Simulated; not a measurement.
A structure of (Sr,Ba)TiO3 alloy cell BaSrTi2O6 (perovskite start) off equilibrium:

```xyz
20
Lattice="4.0249 4.0208 -0.0001 -4.0524 4.0483 -0.0022 0.0021 -0.0024 7.9531" Properties=species:S:1:pos:R:3 pbc="T T T"
Sr     0.0896    -0.0992     0.0031
Sr     0.0898    -0.0996     3.9805
Ba     0.0287     3.9850    -0.0019
Ba     0.0293     3.9833     3.9726
Ti     2.0934     1.9231     2.0039
Ti     2.0908     1.9175     5.9795
Ti    -1.9324     1.9224     1.9824
Ti    -1.9346     1.9188     5.9611
O      1.9727     2.0391    -0.0280
O      1.9718     2.0393     3.9495
O     -2.0967     2.0828    -0.0189
O     -2.0920     2.0779     3.9541
O     -2.1063     4.1037     1.9690
O     -2.1015     4.0984     5.9430
O      1.9975     4.0829     1.9662
O      1.9981     4.0811     5.9462
O     -0.0752     2.0097     1.9669
O     -0.0740     2.0121     5.9459
O     -0.0935     6.1103     1.9689
O     -0.0927     6.1109     5.9444
```

Level of theory: PBE (plane waves to 420 eV, PAW). No spin–orbit coupling; the runs are not spin-polarised. Its k-point mesh 4×4×3, Fermi–Dirac width 0.01 eV.

What forces act on the atoms (eV/Å, in the order given), and what is the pressure?


```json
[
 {"atom": "Sr1", "Fx": "-0.027", "Fy": "0.030", "Fz": "-0.003"},
 {"atom": "Sr2", "Fx": "-0.022", "Fy": "0.026", "Fz": "-0.015"},
 {"atom": "Ba3", "Fx": "-0.082", "Fy": "0.054", "Fz": "-0.029"},
 {"atom": "Ba4", "Fx": "-0.079", "Fy": "0.058", "Fz": "-0.017"},
 {"atom": "Ti5", "Fx": "0.078", "Fy": "-0.104", "Fz": "0.030"},
 {"atom": "Ti6", "Fx": "0.111", "Fy": "-0.076", "Fz": "0.053"},
 {"atom": "Ti7", "Fx": "0.084", "Fy": "-0.083", "Fz": "0.053"},
 {"atom": "Ti8", "Fx": "0.111", "Fy": "-0.060", "Fz": "0.012"},
 {"atom": "O9", "Fx": "0.007", "Fy": "-0.016", "Fz": "-0.022"},
 {"atom": "O10", "Fx": "0.012", "Fy": "-0.009", "Fz": "-0.012"},
 {"atom": "O11", "Fx": "0.027", "Fy": "-0.026", "Fz": "-0.052"},
 {"atom": "O12", "Fx": "0.017", "Fy": "-0.020", "Fz": "0.004"},
 {"atom": "O13", "Fx": "0.055", "Fy": "0.035", "Fz": "-0.004"},
 {"atom": "O14", "Fx": "0.028", "Fy": "0.071", "Fz": "0.000"},
 {"atom": "O15", "Fx": "-0.042", "Fy": "0.045", "Fz": "0.004"},
 {"atom": "O16", "Fx": "-0.040", "Fy": "0.077", "Fz": "0.001"},
 {"atom": "O17", "Fx": "-0.057", "Fy": "0.061", "Fz": "0.001"},
 {"atom": "O18", "Fx": "-0.069", "Fy": "0.020", "Fz": "0.004"},
 {"atom": "O19", "Fx": "-0.060", "Fy": "-0.033", "Fz": "-0.001"},
 {"atom": "O20", "Fx": "-0.053", "Fy": "-0.047", "Fz": "-0.008"}
]
```

Pressure: -1.59 GPa.
